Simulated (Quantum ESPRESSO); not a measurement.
# A series of runs on Mg14CdCo (P-6m2, 16 atoms in the cell)

```
CELL_PARAMETERS angstrom
      6.28492     0.00000     0.00000
     -3.14246     5.44290     0.00000
      0.00000     0.00000     9.90917
ATOMIC_POSITIONS crystal
  Mg 0.99644 0.49822 0.00000
  Mg 0.50178 0.00356 0.00000
  Mg 0.50178 0.49822 0.00000
  Mg 0.00157 0.50079 0.50000
  Mg 0.49922 0.99843 0.50000
  Mg 0.49922 0.50079 0.50000
  Mg 0.15981 0.84019 0.23955
  Mg 0.68038 0.84019 0.76045
  Mg 0.15981 0.31962 0.23955
  Mg 0.15981 0.84019 0.76045
  Mg 0.68038 0.84019 0.23955
  Mg 0.15981 0.31962 0.76045
  Mg 0.66667 0.33333 0.25212
  Mg 0.66667 0.33333 0.74788
  Cd 0.00000 0.00000 0.50000
  Co 0.00000 0.00000 0.00000
```
Moments meant for the start (each program seeds them in its own way; μB, in the order of the atoms Mg Mg Mg Mg Mg Mg Mg Mg Mg Mg Mg Mg Mg Mg Cd Co): 0.0 0.0 0.0 0.0 0.0 0.0 0.0 0.0 0.0 0.0 0.0 0.0 0.0 0.0 0.0 3.0.

Base run A: PBEsol, SSSP 1.1.2 efficiency (PBE) pseudopotentials (Quantum ESPRESSO 7.5), self-consistent single point.

Its settings: ecutwfc = 50 Ry; ecutrho = 400 Ry; occupations = smearing; smearing = marzari-vanderbilt; degauss = 0.0099958 Ry; nspin = 2; input_dft = pbesol; K_POINTS = automatic 4 4 2 0 0 0; conv_thr = 1e-10 Ry; mixing_beta = 0.3.

The starting cell comes from a database of computed structures (which also holds hypothetical and non-ambient phases and stackings), without a prior relaxation at this level. With one magnetic atom in the cell only a parallel order is possible.

ΔF is the free energy per atom less that of run A. 

Run A gave: pressure (GPa) -1.06; largest force (eV/Å) 0.050; size of the net moment (μB/atom) 0.08; TS (meV/atom) -0.7; k-points 8.

Runs:
- B: degauss, K_POINTS = 0.002205 Ry, automatic 4 4 2 0 0 0
- C: degauss, K_POINTS = 0.0073499 Ry, automatic 4 4 2 0 0 0
- D: degauss, K_POINTS = 0.02205 Ry, automatic 4 4 2 0 0 0
- E: degauss, K_POINTS = 0.002205 Ry, automatic 4 4 3 0 0 0
- F: degauss, K_POINTS = 0.0073499 Ry, automatic 4 4 3 0 0 0
- G: degauss, K_POINTS = 0.02205 Ry, automatic 4 4 3 0 0 0
- H: degauss, K_POINTS = 0.002205 Ry, automatic 5 5 3 0 0 0
- I: degauss, K_POINTS = 0.0073499 Ry, automatic 5 5 3 0 0 0

Question: What does run E change against A?

Answer: The free energy falls by 4.4 meV/atom, the pressure stays near -1.00 GPa while the zz stress (positive for compression) goes from -1.05 to -0.74 GPa, the largest force goes from 0.050 to 0.038 eV/Å and the size of the net moment moves little (0.08 to 0.09 μB/atom).

Question: What does run G change against A?

Answer: The free energy falls by 3.5 meV/atom, the pressure hardly changes (-1.06 to -1.01 GPa), the largest force goes from 0.050 to 0.022 eV/Å and the size of the net moment moves little (0.08 to 0.09 μB/atom).

Question: What does run I change against A?

Answer: The free energy goes down by 1.3 meV/atom, the pressure stays near -1.13 GPa while the zz stress (positive for compression) goes from -1.05 to -0.05 GPa, the largest force goes from 0.050 to 0.097 eV/Å and the size of the net moment goes from 0.08 to 0.04 μB/atom.

```tsv
run	ΔF (meV/atom)	pressure (GPa)	largest force (eV/Å)	size of the net moment (μB/atom)	TS (meV/atom)	k-points
A	0.00	-1.06	0.050	0.08	-0.7	8
B	-0.20	-1.06	0.036	0.07	0.1	8
C	-0.17	-1.05	0.043	0.08	-0.4	8
D	1.50	-1.09	0.035	0.07	-3.4	8
E	-4.4	-1.00	0.038	0.09	-0.1	8
F	-4.2	-1.00	0.028	0.10	0.0	8
G	-3.5	-1.01	0.022	0.09	-3.4	8
H	-1.49	-1.16	0.100	0.03	0.1	10
I	-1.33	-1.13	0.097	0.04	-0.5	10
```
